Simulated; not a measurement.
**A self-consistent single point of InCuS₂ (P1, 8 atoms in the cell) with the unnamed code**

Level of theory: PBE (plane waves, PAW; the unnamed code).

The input file:

Unnamed-code input:
```yaml
crystal:
  lattice:
    - [-2.760200, 2.760200, 5.563085]
    - [2.760200, -2.760200, 5.563085]
    - [2.760200, 2.760200, -5.563085]
  atoms:
    - { symbol: In, position: [0.500094, 0.495712, -0.017794] }
    - { symbol: In, position: [0.234432, 0.766423, 0.496654] }
    - { symbol: Cu, position: [0.770534, 0.265057, 0.531356] }
    - { symbol: Cu, position: [-0.003002, -0.023328, -0.013395] }
    - { symbol: S, position: [0.895473, 0.906270, 0.554364] }
    - { symbol: S, position: [0.098977, 0.636815, 0.987747] }
    - { symbol: S, position: [0.372520, 0.357359, 0.468842] }
    - { symbol: S, position: [0.630971, 0.095691, -0.007775] }
basis:
  ecutwfc: 30.9 Ry
kpoints:
  mp_grid: { grid: [4, 4, 5], shift: [0.5, 0.5, 0.5] }
hamiltonian:
  xc: pbe
  pseudopotentials: { kind: paw }
scf:
  occupations: { method: cold, width: 0.0037 Ry }
output:
  forces: true
  eigenvalues: true
  stress: true
```

Log, with long lists cut:

```
WARN dft: RAYON_NUM_THREADS=1 ignored (pool sized by the plan → 1); use --threads N
Pseudopotentials: kind: paw
Pseudopotential: In, paw, valence charge 13
Pseudopotential: Cu, paw, valence charge 19
Pseudopotential: S, paw, valence charge 6
Crystal: 8 atoms, lattice volume = 169.534 Å³
Basis set: ecut = 420.4159175005146 eV, 3339 PW (Γ), exchange–correlation on 96×96×96 points (8 copies of the dense FFT grid, shifted against one another)
Bands: 53, of which v1, the nominal top of the filled ones, is band 44 counted from 1 (43 counted from 0)
Symmetry: 1 space group operations
Space group: P1 (ITA 1), of the structure as read, at distance tolerance 5.5e-5 Å
k-points: 40 of 80 (time reversal used)
Initial density: superposition of atomic densities (neutral atoms: chi_scale 0, normalization atom), corrected by the library's trained network
Initial wavefunctions: pseudopotential atomic-orbital guess
Eigensolver: davidson
Functional: x = pbe(κ = 0.804, μ = 0.2195149727645171), c = pbe(β = 0.06672455060314922)
SCF iter   1: F=—  HF=-28057.728470 eV  |F-HF|=—  |Δ(HF+E_count)|=         —  Δρ=1.06e-3  dr2=1.43e-3  ethr=1.77e-3  ⟨swp⟩=6.9  Hψ=8368  notcnv=0  defer=19
all-band conjugate gradients solve this SCF's bands
preconditioner: auto → Resta (q_TF=auto, 2.446 Å⁻¹)
SCF iter   2: F=—  HF=-28057.729643 eV  |F-HF|=—  |Δ(HF+E_count)|=   1.17e-3  S|Δr|=    0.00e0  Δρ=1.06e-3  dr2=1.04e-3  ethr=1.63e-6  ⟨swp⟩=2.9  Hψ=4342  notcnv=0  defer=59
SCF iter   3: F=—  HF=-28057.729516 eV  |F-HF|=—  |Δ(HF+E_count)|=   1.27e-4  S|Δr|=    0.00e0  Δρ=4.13e-4  dr2=2.26e-4  ethr=1.19e-6  ⟨swp⟩=2.0  Hψ=3659  notcnv=0  defer=59
SCF iter   4: F=—  HF=-28057.729677 eV  |F-HF|=—  |Δ(HF+E_count)|=   1.62e-4  S|Δr|=    0.00e0  Δρ=1.35e-4  dr2=2.35e-5  ethr=2.57e-7  ⟨swp⟩=2.0  Hψ=2781  notcnv=0  defer=59
SCF iter   5: F=—  HF=-28057.729626 eV  |F-HF|=—  |Δ(HF+E_count)|=   5.13e-5  S|Δr|=    0.00e0  Δρ=6.88e-5  dr2=6.14e-6  ethr=2.67e-8  ⟨swp⟩=2.0  Hψ=2954  notcnv=0  defer=59
SCF iter   6: F=—  HF=-28057.729629 eV  |F-HF|=—  |Δ(HF+E_count)|=   2.71e-6  S|Δr|=    0.00e0  Δρ=6.85e-5  dr2=5.89e-6  ethr=6.98e-9  ⟨swp⟩=2.0  Hψ=3699  notcnv=0  defer=59
SCF iter   7: F=—  HF=-28057.729629 eV  |F-HF|=—  |Δ(HF+E_count)|=   1.45e-7  S|Δr|=    0.00e0  Δρ=2.65e-5  dr2=1.01e-6  ethr=6.69e-9  ⟨swp⟩=2.0  Hψ=2379  notcnv=0  defer=59
SCF iter   8: F=—  HF=-28057.729629 eV  |F-HF|=—  |Δ(HF+E_count)|=   2.35e-7  S|Δr|=    0.00e0  Δρ=8.27e-6  dr2=1.04e-7  ethr=1.15e-9  ⟨swp⟩=2.0  Hψ=2798  notcnv=0  defer=59
SCF iter   9: F=-28057.729629 eV  HF=-28057.729629 eV  |F-HF|=1.93e-10  |Δ(HF+E_count)|=   3.69e-8  S|Δr|=    0.00e0  Δρ=1.41e-6  dr2=4.04e-9  ethr=1.14e-10  ⟨swp⟩=9.5  Hψ=8202  notcnv=0
SCF 1 converged in 9 iterations: F = -28057.729629 eV  dr2 = 4.04e-9
SCF converged after 9 iterations
Stability not checked (fill_not_monotonic)
Free energy (F): -28057.729629 eV
Harris-Foulkes:  -28057.729629 eV  (|F-HF|=1.93e-10)
Internal energy: -28057.729629 eV  (E = F + TS)
E sigma→0 (E₀):  -28057.729629 eV
Fermi energy:    8.348771 eV
Step filling:    the computed levels leave a gap of 0.7350 eV = 14.6 smearing widths
--- Per-component energies (eV) ---
  E_band       = -1100.398467
  E_kinetic    = 1517.526667
  E_local      = -14785.714400  (includes V_loc(G=0)·N_el)
  E_nonlocal   = 1646.493148
  E_hartree    = 6429.297491
  E_xc         = -996.084818
  E_vxc        = -776.979753  (∫ρ·V_xc dr)
  E_paw        = -14053.982334  (= ΣΔE_a)
  E_vpaw       = -1560.319112  (= ΣTr[D̂ρ^β])
  E_aug_tail   = 0.000606  (compensation charges beyond the density's cutoff)
  E_ewald      = -7815.265989
  E_smearing   = 0.000000  (= −TS)
  E_closure    = -0.000000  (closes the sum)
  Σ components = -28057.729629   (vs F -28057.729629, Δ=0.00e0)
--- Forces (eV/Å), atoms counted from 1 ---
  atom   1  In     0.44140102     0.47947480    -0.50332638
  atom   2  In    -1.03687428     0.20480474    -0.50255776
  atom   3  Cu    -0.27024942    -0.26180321    -0.16902792
  atom   4  Cu     0.64364135    -0.09978177     0.21399379
  atom   5  S      0.36034990    -1.41841029    -0.52589823
  atom   6  S     -1.09273341     0.03720690     0.34783880
  atom   7  S     -0.47359245    -0.13813596    -0.06719849
  atom   8  S      1.42805098     1.19664231     1.20617442
  max |Σ_I F_I| component: 6.32e-6 eV/Å
--- Stress (GPa, compression-positive) ---
        3.350908       1.164570      -0.625807
        1.164570       3.912777       0.414789
       -0.625807       0.414789       3.764050
  P = ⅓ Tr σ = 3.6759 GPa (36.759 kbar)
  The stress holds the Pulay correction. Without it, at fixed plane waves, as pw.x and ABINIT print it: P = 3.6294 GPa
--- Band table (eV; the first three rows and the last of 40) ---
  k-point 0: bands = ["-103.6388", "-103.4100", "-61.0962", "-61.0247", "-60.9888", "-60.8389", "-60.8018", "-60.7917", "-7.3447", "-7.2912", "-7.2484", "-7.0145", "-6.8996", "-6.8872", "-6.8216", "-6.8082", "-6.7705", "-6.7584", "-5.8143", [...]
  k-point 1: bands = ["-103.6388", "-103.4100", "-61.0962", "-61.0247", "-60.9888", "-60.8389", "-60.8018", "-60.7917", "-7.3553", "-7.3122", "-7.2096", "-7.0748", "-6.9063", "-6.8983", "-6.8114", "-6.8041", "-6.7647", "-6.7629", "-5.3024", [...]
  k-point 2: bands = ["-103.6388", "-103.4100", "-61.0962", "-61.0247", "-60.9888", "-60.8390", "-60.8018", "-60.7917", "-7.3491", "-7.3240", "-7.1932", "-7.0721", "-6.9056", "-6.9014", "-6.8106", "-6.8057", "-6.7668", "-6.7635", "-5.3916", [...]
  k-point 39: bands = ["-103.6388", "-103.4100", "-61.0962", "-61.0247", "-60.9888", "-60.8389", "-60.8018", "-60.7917", "-7.3620", "-7.2796", "-7.2398", "-7.0108", "-6.9154", "-6.8907", "-6.8153", "-6.8102", "-6.7703", "-6.7605", "-5.7361", [...]
```

The run converged in 9 iterations.

The starting cell comes from a database of computed structures (which also holds hypothetical and non-ambient phases and stackings), without a prior relaxation at this level. Its atoms were displaced at random from the sites of space group no. 122. With a pressure of about 4 GPa the cell is away from its equilibrium volume at this level. Forces in this geometry exceed 1 eV/Å. The unnamed code's pressure includes its estimate of the finite-basis (Pulay) stress. The shifted mesh does not hold Γ, so a gap read on it misses any band edge there.
